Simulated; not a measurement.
Cl on the 1x1 (101) (indexed on the two-atom tetragonal cell) surface of TiAl (cut with top plane Al + Ti), one in a 2x1 cell, energies for each (28.0 Å²). Energies are against ½ Cl2(g), without zero-point or thermal terms; each row is named by its start.

Level of theory: PBE (plane waves to 420 eV, PAW).

Model: 17-atom slab, 7.1 Å thick at the start under the adsorbate (thin: gaps and levels are the slab's own), 5x6x1 mesh, Fermi-Dirac 0.1 eV, dipole correction, 8 atoms held, the rest relaxed; each run with such symmetry as its start has; no spin, no spin-orbit, no U, no dispersion correction.

A negative adsorption energy means that the adsorbate is more stable on the surface than in its reference. Heights count from the host atoms within 0.3 Å of the top one.

| starting site | E_ads (eV) | height (Å) | nearest host atom (Å) | bonded to | Δ work function (eV) | lateral drift (Å) |
|---|---|---|---|---|---|---|
| top Al | -3.01 | 1.85 | Ti 2.49 | Al + 2 Ti | 0.11 | 1.7 |
| top Ti | -2.51 | 2.41 | Ti 2.23 | Ti | 0.85 | 0.1 |
| hollow Al-Ti-Ti over Al at depth 2.4 Å | -3.01 | 1.85 | Ti 2.49 | Al + 2 Ti | 0.12 | 1.6 |
| hollow Al-Ti-Ti over Al at depth 4.7 Å | -3.01 | 1.85 | Ti 2.49 | Al + 2 Ti | 0.11 | 0.1 |
| bridge Ti-Ti (span 2.8 Å) | -3.01 | 1.85 | Ti 2.49 | Al + 2 Ti | 0.12 | 0.8 |
